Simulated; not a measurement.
## NbCr2, response to strain

The parent structure is NbCr₂ in the cubic Laves (MgCu2 type) structure (space group Fd-3m, No. 227; non-magnetic).

```
NbCr2
1.0
    0.00000     3.43520     3.43520
    3.43520     0.00000     3.43520
    3.43520     3.43520     0.00000
Nb Cr
2 4
Direct
  0.25000   0.25000   0.25000
  0.00000   0.00000   0.00000
  0.62500   0.62500   0.12500
  0.62500   0.12500   0.62500
  0.62500   0.62500   0.62500
  0.12500   0.62500   0.62500
```

Cartesian axes are those of the cell as printed.

Strains are applied to the cell and any free atomic positions relax.

Calculations: DFT with PBEsol, PAW potentials and a 420 eV plane-wave cutoff, spin-orbit coupling left out.

Notes on the quantities. energy relative to the base: free energy F.

| case | energy relative to the base | pressure | volume per atom |
|---|---|---|---|
| base | 0 meV/atom | 0.0 GPa | 13.51 Å³ |
| isotropic strain −1.51 % | ___ | ___ | 12.91 Å³ |
| uniaxial strain ε_xx = +2.29 % | +7.0 meV/atom | -5.3 GPa | 13.82 Å³ |
| uniaxial strain ε_yy = −0.43 % | +0.3 meV/atom | 1.1 GPa | 13.45 Å³ |

**Question.** Some entries are withheld; estimate them.

**Answer.** 
- isotropic strain −1.51 %, energy relative to the base: +22 meV/atom
- isotropic strain −1.51 %, pressure: 12.3 GPa

Without a gap, meshes like the base's 12×12×12 leave anisotropic stresses uncertain by several tenths of a GPa, and small strain energies with them. Whether these cells are dynamically stable was not tested. Seeded moments were not kept for the base. The final runs are not spin-polarised.
